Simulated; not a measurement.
## (Si)4/(GaP)2 zinc blende (110) superlattice on Si

A (110) superlattice of 4 layers of Si and 2 of GaP (both in the zinc blende type), in-plane lattice that of Si; the cell holds Si8Ga2P2.

These are PBE (plane waves to 420 eV, PAW) values and carry that method's errors. Scalar-relativistic, without spin–orbit coupling; PBE gaps are too small against experiment. Its k-point mesh 6×5×2, Fermi–Dirac width 0.01 eV.

| Item | Result |
|---|---|
| period | 11.65 Å |
| in-plane lattice vector | 3.869 Å |
| strain of bulk GaP held on this lattice, in plane and along the normal | -0.63 and -0.70 %, then +0.36 % |
| PBE gap of the superlattice over the mesh and listed points off it | 0.79 eV |

```yaml
crystal:
  lattice:
    - [3.86904, 0.00000, 0.00000]
    - [0.00000, 5.46735, 0.00000]
    - [0.00000, 0.00000, 11.64852]
  atoms:
    - { symbol: Si, position: [0.00000, 0.99481, 0.00068] }
    - { symbol: Si, position: [0.50000, 0.24306, 0.00008] }
    - { symbol: Si, position: [0.50000, 0.48674, 0.16771] }
    - { symbol: Si, position: [0.00000, 0.73625, 0.16418] }
    - { symbol: Si, position: [0.00000, 0.98674, 0.33022] }
    - { symbol: Si, position: [0.50000, 0.23625, 0.33376] }
    - { symbol: Si, position: [0.50000, 0.49481, 0.49725] }
    - { symbol: Si, position: [0.00000, 0.74306, 0.49785] }
    - { symbol: Ga, position: [0.00000, 0.01562, 0.66250] }
    - { symbol: P, position: [0.50000, 0.27352, 0.66389] }
    - { symbol: Ga, position: [0.50000, 0.51562, 0.83544] }
    - { symbol: P, position: [0.00000, 0.77352, 0.83405] }
```
